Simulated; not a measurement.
A bare wurtzite CdS nanowire along [0001], 12 atoms a period, relaxed period 6.666 Å, atoms relaxed at each strain.

```json
[
 {"strain": "-0.015", "energy (meV a period)": "+5.7", "axial force (nN)": "-0.23"},
 {"strain": "+0.015", "energy (meV a period)": "+10.7", "axial force (nN)": "+0.32"}
]
```

All values below come from PBE (plane waves to 420 eV, PAW). Mesh 1×1×6. No spin polarisation, so a magnetic state wasn't tested. It repeats along c; a and b span vacuum. An idealised model, cut from the bulk lattice. Symmetry and one short period hold its shape; lower forms weren't sought. Buckling under compression is shut out by symmetry and the short period. Energies are free energies at a Fermi–Dirac width of 0.02 eV, from the unstrained cell.

Largest distance between nuclei across the axis 5.2 Å.

### Question
Work out the axial stiffness dF/dε in two ways, and what it means for a modulus.

### Answer
From the forces: (+0.32 − (-0.23))/0.030 = 18.3 nN. From the energies: (E₊ + E₋)/(ε² c) = 0.0164 eV/(0.015² × 6.666 Å) = 10.93 eV/Å = 17.5 nN. The two agree to within 5 %. A modulus needs an area, which is a convention at this size: a disc as wide as the nuclei (5.2 Å) gives 86 GPa, one 2.5 Å wider 39 GPa.
